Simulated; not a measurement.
**Cr₂C (space group P-3m1, No. 164; non-magnetic; a cell from a computed database, its experimental status unchecked)**

Cr₂C is modelled in the trigonal space group P-3m1 (No. 164), Pearson symbol hP3. Conventional cell: a = 2.797 Å, b = 2.797 Å, c = 4.215 Å, α = 90.00°, β = 90.00°, γ = 120.00°. Cr on 2d is surrounded by 3 C at 1.935 Å and 12 Cr at 2.635–2.797 Å. C on 1b has 6 Cr at 1.935 Å (octahedral). (Neighbours: up to the widest gap in distance over summed covalent radii, below 1.35, at either atom; cation-cation and far metal-metal contacts left out.)

Computed with Kohn–Sham DFT with the PBEsol functional, run with PAW and 420 eV plane waves, spin-orbit coupling left out. Γ-centred 19×19×11 mesh, Fermi–Dirac width 0.05 eV.

```yaml
volume_per_atom: 9.52 Å³
density: 6.74 g/cm³
band_gap: zero
total_energy: -2315.143 eV/atom (σ→0; compares only within this code and set-up)
```

Whether these cells are dynamically stable was not tested. Seeded moments were not kept for the base. The final runs are not spin-polarised.
